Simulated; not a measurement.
Checking a run of the program on a (001) slab of CdSe (cut from a parent of space group no. 186; 8 atoms in the cell). The aim is a self-consistent single point with DFT, PBE, plane waves, PAW files.

The input file:

Input:
```yaml
# CdSe
crystal:
  lattice:
    - [4.314715, 0.000000, 0.000000]
    - [-2.157358, 3.736653, 0.000000]
    - [0.000000, 0.000000, 25.614400]
  atoms:
    - { symbol: Cd, position_ang: [0.000000, 0.000000, 17.710308] }
    - { symbol: Cd, position_ang: [0.000000, 0.000000, 10.568399] }
    - { symbol: Cd, position_ang: [2.157359, 1.245550, 14.141992] }
    - { symbol: Cd, position_ang: [-0.000002, 2.491103, 7.000006] }
    - { symbol: Se, position_ang: [0.000000, 0.000000, 15.027303] }
    - { symbol: Se, position_ang: [0.000000, 0.000000, 7.885393] }
    - { symbol: Se, position_ang: [2.157359, 1.245550, 11.472510] }
    - { symbol: Se, position_ang: [-0.000002, 2.491103, 18.614394] }
basis:
  ecutrho_ratio: 2
kpoints:
  mp_grid:
    grid: [9, 9, 1]
hamiltonian:
  xc: pbe
  pseudopotentials:
    paw: { folder: ./paw }
    kind: paw
efield:
  axis: 3
  dipole_correction: true
scf:
  occupations:
    method: gaussian
    width: 0.01 Ry
output:
  forces: true
  eigenvalues: true
```

Output (repeated stretches shortened):

```
   [... lines left out ...]
WARN dft: RAYON_NUM_THREADS=1 ignored (pool sized by the plan → 1); use --threads N
Pseudopotentials: kind: paw
Pseudopotential: Cd, paw, valence charge 20
Pseudopotential: Se, paw, valence charge 16
Crystal: 8 atoms, lattice volume = 412.971 Å³
Basis set: ecut = 420 eV, 7999 PW (Γ), exchange–correlation on 60×60×300 points (8 copies of the dense FFT grid, shifted against one another)
Bands: 87, of which v1, the nominal top of the filled ones, is band 72 counted from 1 (71 counted from 0)
Symmetry: 6 space group operations
Space group: P3m1 (ITA 156), of the structure as read, at distance tolerance 7.4e-5 Å
k-points: 12 of 81 (time reversal used)
Initial density: superposition of atomic densities (neutral atoms: chi_scale 0, normalization atom)
Initial wavefunctions: pseudopotential atomic-orbital guess
Eigensolver: davidson
Functional: x = pbe(κ = 0.804, μ = 0.2195149727645171), c = pbe(β = 0.06672455060314922)
SCF iter   1: F=—  HF=-54900.657980 eV  |F-HF|=—  |Δ(HF+E_count)|=         —  Δρ=2.51e-2  dr2=1.20e1  ethr=3.10e-3  p=-0.000 e·Å  D=-6.91e-6 V/Å  ΔV_dip=0.00 eV  dr2_dipole=7.84e0  V_vac-E_F(+/−)=5.57/5.57 eV  ⟨swp⟩=7.9  Hψ=4147  notcnv=0  defer=3
all-band conjugate gradients solve this SCF's bands
efield: sawtooth ramp at fractional position 0.9500 (placed from the atoms, in the widest stretch of the axis that holds none …
   [... lines left out ...]
SCF 1 converged in 23 iterations: F = -54897.997145 eV  dr2 = 3.14e-9
Free energy (F): -54897.997145 eV
Internal energy: -54897.958855 eV  (E = F + TS)
E sigma→0 (E₀):  -54897.978000 eV
Entropy (-TS):   -0.038290 eV (-4.786 meV/atom)
Fermi energy:    2.153496 eV
Dipole field:    D = -0.142085 V/Å  (p = -0.324269 e·Å, saw-weighted, corrected)
Work function:   Φ+ = 6.5790 eV   Φ− = 2.9392 eV
Levels:          The Fermi level and band energies are counted from a zero that moves with the ramp; work functions are not
Vacuum region:   at the solve's end the planar-averaged density reaches 1.68e-4 e/Å³ inside the ramp window [0.9110, 0.0890] (bound 1e-5 e/Å³), and -1.54e-4 …
--- Forces (eV/Å), atoms counted from 1 ---
   [... lines left out ...]
  atom   6  Se    -0.00000000    -0.00000000    -0.67574324
  atom   7  Se    -0.00000000    -0.00000000    -0.47632385
  atom   8  Se     0.00000000     0.00000000     0.03914602
   [... lines left out ...]
```

Q: Can these results be used? Check the input.

A: The run is not sound. The fault is a density cutoff or grid that is too coarse. The charge density holds wave vectors up to twice those of the orbitals (four times the energy cutoff), and augmentation charges need more still. To fix it, restore the density cutoff. The run converged in 23 iterations without an error; against the sound input the free energy falls by 15.7 meV/atom and the largest force hardly changes (0.671 to 0.676 eV/Å). The full log also holds (shortened here): “WARN basis.ecutrho_ratio = 2 (ecutrho = 840 eV) is below the records' recommended cutoff”.

The sound input it was made from differs as follows (other fixes are possible):
```diff
-basis:
-  ecutrho_ratio: 2
```

With that input, the run converged in 23 iterations: free energy E − TS (on the zero of these files) -54897.8716 eV; Fermi level (on the code's own zero) 2.16 eV; largest force (vector length) 0.671 eV/Å (DFT, PBE, plane waves, PAW files).

On the sound input: the starting cell was generated: these elements placed on a structure prototype, without a prior relaxation; it need not be a known phase or ordering of this composition. The slab is cut from that crystal, and its faces are unrelaxed. Its lattice was rescaled in the plane by a random factor within 2.5 % of one. Spin polarisation is off, though cut faces can carry moments; the slab shows no gap.
